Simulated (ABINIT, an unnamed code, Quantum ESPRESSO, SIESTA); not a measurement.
## Code comparison for KTaO₃ (Pm-3m, 5 atoms in the cell)

Self-consistent single point.

```yaml
crystal:
  lattice:
    - [3.99488, 0.00000, 0.00000]
    - [0.00000, 3.99488, 0.00000]
    - [0.00000, 0.00000, 3.99488]
  atoms:
    - { symbol: K, position: [0.50000, 0.50000, 0.50000] }
    - { symbol: Ta, position: [0.00000, 0.00000, 0.00000] }
    - { symbol: O, position: [0.00000, 0.50000, 0.00000] }
    - { symbol: O, position: [0.50000, 0.00000, 0.00000] }
    - { symbol: O, position: [0.00000, 0.00000, 0.50000] }
```

Shared settings, as the unnamed code writes them: kpoints.mp_grid.grid = 7 7 7; scf.occupations.method = fixed. Potentials and cutoffs stand in the table.

```json
[
 {"code": "ABINIT", "model": "PBEsol, PAW (JTH v2.0 PBE PAW, files made for PBE)", "pressure (GPa)": "-1.17", "cutoff": "24 Ha"},
 {"code": "Quantum ESPRESSO", "model": "PBEsol, PseudoDojo standard norm-conserving (PBESOL) pseudopotentials", "pressure (GPa)": "-2.64", "cutoff": "85 Ry"},
 {"code": "unnamed code", "model": "PBEsol, PAW files made with PBE", "pressure (GPa)": "-1.96", "cutoff": "420 eV"},
 {"code": "SIESTA", "model": "GGA PBEsol, numerical atomic orbitals TZP, PseudoDojo PBEsol standard norm-conserving potentials (rewritten from UPF to PSML)", "pressure (GPa)": "-1.27", "cutoff": "grid 300 Ry"}
]
```

On the unnamed code's run: spin-orbit coupling is off. Spin polarisation is off.

The spread over the programs that give each value: pressure within 1.47 GPa.

SIESTA uses small atom-centred bases, whose incompleteness enters pressures, forces and empty levels differently from a plane-wave cutoff. The unnamed code's pressure is given at a fixed set of plane waves, as the other plane-wave codes print theirs; with its correction for the finite basis it is -1.61 GPa (the shift of 0.35 GPa shows how far the cutoff is from converged).

This mesh misses zone-boundary points where a band edge of such crystals can lie, so no gaps are given.

On the base mesh (6 6 6) the same programs gave: the unnamed code pressure -1.96 GPa; Quantum ESPRESSO pressure -2.64 GPa; ABINIT pressure -1.17 GPa; SIESTA pressure -1.28 GPa.

The starting cell comes from a database of computed structures (which also holds hypothetical and non-ambient phases and stackings), without a prior relaxation at this level.

Left out of this page: GPAW, Elk and FLEUR (not drawn, or without a comparable value); CP2K (on another mesh).

Keys are those of the unnamed code.
